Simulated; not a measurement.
Starting geometry of a relaxation of a model of amorphous Al30O49 on fcc Al (111), as a machine-learned potential (CHGNet) left it. It is a model cell: composition and starting density were chosen by hand.

```yaml
crystal:
  lattice:
    - [8.57429, 0.00000, 0.00000]
    - [0.00000, 9.90074, 0.00000]
    - [0.00000, 0.00000, 20.26694]
  atoms:
    - { symbol: Al, position: [0.08063, 0.22050, 0.02091] }
    - { symbol: Al, position: [0.31442, 0.46414, 0.00007] }
    - { symbol: Al, position: [0.14594, 0.70380, 0.97374] }
    - { symbol: Al, position: [0.29634, 0.96386, 0.99516] }
    - { symbol: Al, position: [0.46056, 0.19959, 0.99814] }
    - { symbol: Al, position: [0.67762, 0.51770, 0.01873] }
    - { symbol: Al, position: [0.48500, 0.71852, 0.98485] }
    - { symbol: Al, position: [0.67595, 0.94999, 0.98444] }
    - { symbol: Al, position: [0.78082, 0.24834, 0.00307] }
    - { symbol: Al, position: [0.00749, 0.48717, 0.03255] }
    - { symbol: Al, position: [0.85141, 0.73844, 0.03610] }
    - { symbol: Al, position: [0.96703, 0.97691, 0.98545] }
    - { symbol: Al, position: [0.15412, 0.07531, 0.12738] }
    - { symbol: Al, position: [0.97703, 0.32788, 0.13622] }
    - { symbol: Al, position: [0.15459, 0.58520, 0.14007] }
    - { symbol: Al, position: [0.98883, 0.83473, 0.14167] }
    - { symbol: Al, position: [0.49125, 0.08427, 0.11848] }
    - { symbol: Al, position: [0.30596, 0.33101, 0.12063] }
    - { symbol: Al, position: [0.48231, 0.57010, 0.12565] }
    - { symbol: Al, position: [0.31564, 0.82249, 0.12392] }
    - { symbol: Al, position: [0.82973, 0.07756, 0.11800] }
    - { symbol: Al, position: [0.64933, 0.32741, 0.12029] }
    - { symbol: Al, position: [0.82182, 0.57750, 0.13875] }
    - { symbol: Al, position: [0.65322, 0.83233, 0.12800] }
    - { symbol: Al, position: [0.99123, 0.00039, 0.24779] }
    - { symbol: Al, position: [0.14856, 0.24761, 0.24085] }
    - { symbol: Al, position: [0.98967, 0.49639, 0.24765] }
    - { symbol: Al, position: [0.15894, 0.75820, 0.25079] }
    - { symbol: Al, position: [0.32680, 0.00044, 0.23075] }
    - { symbol: Al, position: [0.47884, 0.24557, 0.23396] }
    - { symbol: Al, position: [0.31686, 0.49011, 0.24683] }
    - { symbol: Al, position: [0.48558, 0.74304, 0.23371] }
    - { symbol: Al, position: [0.65923, 0.99293, 0.23547] }
    - { symbol: Al, position: [0.80204, 0.24198, 0.23724] }
    - { symbol: Al, position: [0.63893, 0.49033, 0.23654] }
    - { symbol: Al, position: [0.82374, 0.74285, 0.25178] }
    - { symbol: Al, position: [0.93247, 0.15303, 0.35298] }
    - { symbol: Al, position: [0.12901, 0.38942, 0.38648] }
    - { symbol: Al, position: [0.95808, 0.68237, 0.42245] }
    - { symbol: Al, position: [0.16836, 0.93845, 0.41112] }
    - { symbol: Al, position: [0.30428, 0.16063, 0.34687] }
    - { symbol: Al, position: [0.48345, 0.39368, 0.35798] }
    - { symbol: Al, position: [0.28848, 0.64596, 0.35629] }
    - { symbol: Al, position: [0.42327, 0.89498, 0.34375] }
    - { symbol: Al, position: [0.61362, 0.13950, 0.34871] }
    - { symbol: Al, position: [0.79801, 0.42447, 0.34470] }
    - { symbol: Al, position: [0.60939, 0.64590, 0.34891] }
    - { symbol: Al, position: [0.72808, 0.89108, 0.36183] }
    - { symbol: Al, position: [0.32112, 0.53848, 0.75926] }
    - { symbol: Al, position: [0.89698, 0.18773, 0.71853] }
    - { symbol: Al, position: [0.44481, 0.90293, 0.61211] }
    - { symbol: Al, position: [0.59994, 0.10172, 0.66557] }
    - { symbol: Al, position: [0.04020, 0.74926, 0.74441] }
    - { symbol: Al, position: [0.01028, 0.23315, 0.87813] }
    - { symbol: Al, position: [0.09972, 0.98845, 0.79376] }
    - { symbol: Al, position: [0.32005, 0.03352, 0.51445] }
    - { symbol: Al, position: [0.08246, 0.49522, 0.51962] }
    - { symbol: Al, position: [0.03147, 0.47043, 0.67304] }
    - { symbol: Al, position: [0.07700, 0.98966, 0.63131] }
    - { symbol: Al, position: [0.38794, 0.80788, 0.77393] }
    - { symbol: Al, position: [0.86899, 0.51348, 0.91565] }
    - { symbol: Al, position: [0.40042, 0.58868, 0.56737] }
    - { symbol: Al, position: [0.44734, 0.00154, 0.86910] }
    - { symbol: Al, position: [0.50147, 0.29448, 0.77840] }
    - { symbol: Al, position: [0.86140, 0.75813, 0.88043] }
    - { symbol: Al, position: [0.83214, 0.47792, 0.78292] }
    - { symbol: Al, position: [0.30578, 0.26974, 0.87849] }
    - { symbol: Al, position: [0.35364, 0.27199, 0.47038] }
    - { symbol: Al, position: [0.91516, 0.97877, 0.48905] }
    - { symbol: Al, position: [0.72895, 0.26581, 0.46011] }
    - { symbol: Al, position: [0.60427, 0.78900, 0.48935] }
    - { symbol: Al, position: [0.74862, 0.89734, 0.61183] }
    - { symbol: Al, position: [0.87787, 0.26136, 0.57903] }
    - { symbol: Al, position: [0.61057, 0.67699, 0.67505] }
    - { symbol: Al, position: [0.61975, 0.39105, 0.66065] }
    - { symbol: Al, position: [0.73026, 0.91151, 0.76601] }
    - { symbol: Al, position: [0.31860, 0.30593, 0.63033] }
    - { symbol: Al, position: [0.73515, 0.56150, 0.54280] }
    - { symbol: O, position: [0.99831, 0.14097, 0.79527] }
    - { symbol: O, position: [0.20567, 0.60711, 0.55641] }
    - { symbol: O, position: [0.84233, 0.14754, 0.51305] }
    - { symbol: O, position: [0.71801, 0.54169, 0.63644] }
    - { symbol: O, position: [0.74181, 0.90668, 0.45321] }
    - { symbol: O, position: [0.13239, 0.88533, 0.95124] }
    - { symbol: O, position: [0.49108, 0.64748, 0.74784] }
    - { symbol: O, position: [0.00686, 0.40483, 0.59257] }
    - { symbol: O, position: [0.04242, 0.83046, 0.46000] }
    - { symbol: O, position: [0.00842, 0.15598, 0.64452] }
    - { symbol: O, position: [0.93712, 0.92554, 0.57735] }
    - { symbol: O, position: [0.93134, 0.36021, 0.72608] }
    - { symbol: O, position: [0.77097, 0.60703, 0.84461] }
    - { symbol: O, position: [0.49545, 0.88473, 0.94061] }
    - { symbol: O, position: [0.45918, 0.43403, 0.60726] }
    - { symbol: O, position: [0.34314, 0.09448, 0.93716] }
    - { symbol: O, position: [0.44210, 0.71857, 0.62640] }
    - { symbol: O, position: [0.21696, 0.68787, 0.78046] }
    - { symbol: O, position: [0.75312, 0.80430, 0.69488] }
    - { symbol: O, position: [0.32870, 0.61940, 0.94445] }
    - { symbol: O, position: [0.09216, 0.91051, 0.71049] }
    - { symbol: O, position: [0.33963, 0.20580, 0.55601] }
    - { symbol: O, position: [0.73148, 0.08198, 0.74034] }
    - { symbol: O, position: [0.47766, 0.91591, 0.52128] }
    - { symbol: O, position: [0.73374, 0.24322, 0.64374] }
    - { symbol: O, position: [0.35824, 0.40482, 0.81343] }
    - { symbol: O, position: [0.02382, 0.65371, 0.90457] }
    - { symbol: O, position: [0.41177, 0.34829, 0.94492] }
    - { symbol: O, position: [0.90884, 0.58208, 0.49529] }
    - { symbol: O, position: [0.27897, 0.93055, 0.82504] }
    - { symbol: O, position: [0.54475, 0.60819, 0.50524] }
    - { symbol: O, position: [0.91627, 0.31714, 0.40393] }
    - { symbol: O, position: [0.46410, 0.24367, 0.69331] }
    - { symbol: O, position: [0.72718, 0.74790, 0.56285] }
    - { symbol: O, position: [0.12756, 0.57292, 0.41012] }
    - { symbol: O, position: [0.64136, 0.12992, 0.95843] }
    - { symbol: O, position: [0.16594, 0.35729, 0.47489] }
    - { symbol: O, position: [0.56100, 0.88592, 0.81263] }
    - { symbol: O, position: [0.82550, 0.91641, 0.91930] }
    - { symbol: O, position: [0.64766, 0.40914, 0.75124] }
    - { symbol: O, position: [0.73966, 0.37773, 0.53054] }
    - { symbol: O, position: [0.46912, 0.16720, 0.83411] }
    - { symbol: O, position: [0.01755, 0.06572, 0.42172] }
    - { symbol: O, position: [0.32073, 0.79929, 0.03271] }
    - { symbol: O, position: [0.25000, 0.95424, 0.59248] }
    - { symbol: O, position: [0.94860, 0.59892, 0.72573] }
    - { symbol: O, position: [0.23088, 0.45175, 0.69197] }
    - { symbol: O, position: [0.92800, 0.84987, 0.80412] }
    - { symbol: O, position: [0.91649, 0.38800, 0.85226] }
```

Method: PBE, scalar-relativistic without spin-orbit coupling (plane waves to 420 eV, PAW). Sampling: a 2×2×1 Γ-centred mesh; Fermi-Dirac width 0.1 eV; no spin polarisation. The cell may change along c alone.

Neighbours within Al-Al 2.66 Å, Al-O 2.24 Å, O-O 1.58 Å count as bonded. Two cations that share two anions don't count as bonded, nor two that share one unless they lie closer than Al-Al 2.59 Å.

Task: What does the relaxation do?

Result: The energy falls by 29 meV/atom in 42 steps, and the largest force component goes from 1.67 to 0.025 eV/Å. Self-consistency was reached. The volume changes by +2.7 %, to 1766.9 Å³ (the energy change holds a step of up to some meV/atom where a fresh plane-wave basis is taken at the new cell). Stress components of up to 3.0 GPa stay. Mean coordination at one set of cut-offs (metal atoms count anions alone where O, N, F or Cl are present; crystal and film together): Al 1.96 to 1.95, O 3.12 to 3.10.

Task: Which 12 atoms move most, and how (Å, apart from the cell's own change and a common shift)?

Result: 
```json
[
 {"atom": "Al11", "dx": "-1.21", "dy": "-0.60", "dz": "-0.04"},
 {"atom": "Al29", "dx": "-0.56", "dy": "-0.34", "dz": "1.07"},
 {"atom": "Al1", "dx": "0.22", "dy": "-0.78", "dz": "0.56"},
 {"atom": "Al16", "dx": "-0.37", "dy": "-0.45", "dz": "-0.78"},
 {"atom": "Al6", "dx": "0.08", "dy": "-0.96", "dz": "-0.08"},
 {"atom": "Al10", "dx": "0.05", "dy": "-0.93", "dz": "-0.10"},
 {"atom": "Al9", "dx": "0.31", "dy": "-0.61", "dz": "-0.61"},
 {"atom": "Al13", "dx": "-0.19", "dy": "-0.54", "dz": "0.70"},
 {"atom": "Al44", "dx": "0.30", "dy": "-0.70", "dz": "0.46"},
 {"atom": "Al47", "dx": "0.87", "dy": "0.13", "dz": "-0.02"},
 {"atom": "Al33", "dx": "-0.62", "dy": "-0.30", "dz": "0.42"},
 {"atom": "Al30", "dx": "-0.46", "dy": "-0.58", "dz": "-0.23"}
]
```
